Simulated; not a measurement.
RbO2 (I4/mmm, No. 139; cell taken from a computed entry) was calculated with LDA (plane waves, PAW).

Numerical settings: plane-wave cutoff 500 eV, 14×14×14 k mesh, Fermi–Dirac smearing 0.05 eV, spin-polarised start, scalar-relativistic PAW data made under PBE.

Computed at the level's own relaxed cell.

Predict the volume per atom, equilibrium lattice constant a and lattice parameter c.


volume per atom: 17.36 Å³/atom
equilibrium lattice constant a: 3.952 Å
lattice parameter c: 6.671 Å

Note: the magnetic order was assumed, not searched for or taken from measurement; the relaxation could not lower the start's symmetry, so the cell can be a saddle point above a distorted one.

Computed values are for the static lattice.

The result took around 120 core-seconds (rough).

The program is a code for electronic structure.
